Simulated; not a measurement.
# Smallest direct gap on the k points sampled of MgO (Pm-3n, No. 223; start mp-1101930; another space group than a measured phase of this formula) at several levels of theory

No measured value is used here.

```
level (code)            value (eV)
--------------------  ------------
LDA                  2.79
PBEsol               2.84
r²SCAN               3.38
HSE06          (withheld)
G0W0@PBEsol  5.55 ± 0.008
```

Problem. Fill in the missing entries.

Solution. 
- HSE06, value (eV): 4.49

Computed values are for a static lattice.  A ± on a computed value is a rough bar: the spread of its extrapolation, a floor set from checks against published values, or a statistical error. Values are at the PBEsol cell. Cutoffs and k meshes differ between the levels. The program's density-functional and Hartree–Fock values are scalar-relativistic unless marked +SOC, with PAW data made under PBE.

A start named mp-… is a Materials Project structure, which can be a computed phase never made.
